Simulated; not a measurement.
Start from ZnSe in the zinc blende structure (space group F-43m, No. 216; a = 5.6656 Å).

Structures relaxed with r2SCAN, PAW, 500 eV (no SOC).

Base:

Simulated powder pattern, Cu Kα1, λ = 1.54056 Å (kinematic, ideal powder, no thermal factors, no anomalous dispersion; the 8 strongest lines at most, above 2 %, up to 2θ = 90°):

```csv
2θ (°),I/Imax (%),hkl
27.24,100,(111)
45.23,73,(220)
53.61,44,(311)
65.89,12,(400)
72.69,17,(331)
83.53,23,(422)
89.90,13,(511)
```

Now apply this change: an isotropic linear strain of +1.50 %, atoms relaxed at fixed cell.

Question: Where do the lines fall after the change?

Answer: 
Simulated powder pattern, Cu Kα1, λ = 1.54056 Å (kinematic, ideal powder, no thermal factors, no anomalous dispersion; the 8 strongest lines at most, above 2 %, up to 2θ = 90°):

| 2θ (°) | I/Imax (%) | hkl |
|---|---|---|
| 26.83 | 100 | (111) |
| 44.53 | 74 | (220) |
| 52.75 | 44 | (311) |
| 64.80 | 12 | (400) |
| 71.45 | 17 | (331) |
| 82.02 | 24 | (422) |
| 88.22 | 13 | (511) |

The indices refer to the base's conventional cell; one index is shown for lines that coincide.

Stability against distortions was not tested.
